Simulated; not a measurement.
## TiO: pressure series

Consider TiO in the NiAs type structure (space group P6_3/mmc, No. 194; a = 2.763 Å, c = 5.757 Å).

Cell and atoms are relaxed at each pressure.

Level of theory: r2SCAN, no SOC.

Two rows of this table had their results exchanged by mistake.

```csv
pressure,volume per atom (Å³),shortest distance (Å),band gap
P = −2 GPa,9.60,2.154,zero
P = −1 GPa,9.56,2.152,zero
P = 1.8 GPa,9.45,2.144,zero
P = 4.2 GPa,9.36,2.137,zero
P = 9 GPa,8.29,2.056,zero
P = 18 GPa,8.92,2.105,zero
P = 30 GPa,8.61,2.081,zero
P = 45 GPa,9.20,2.125,zero
P = 60 GPa,8.02,2.035,zero
```

Problem. Which two?

Solution. The rows for P = 9 GPa and P = 45 GPa: the volume has to fall steadily with pressure, so 9.20 Å³ belongs to P = 9 GPa and 8.29 Å³ to P = 45 GPa.

Relaxations can't break the symmetry they start with, and stability was not tested. So far from ambient conditions the real material may have changed phase. No Hubbard U is applied, and all runs are without spin polarisation, so magnetic order was not tried. Real TiO, with a defective rock-salt structure, is a metal too. TiO in this structure type is a model phase that may not exist.
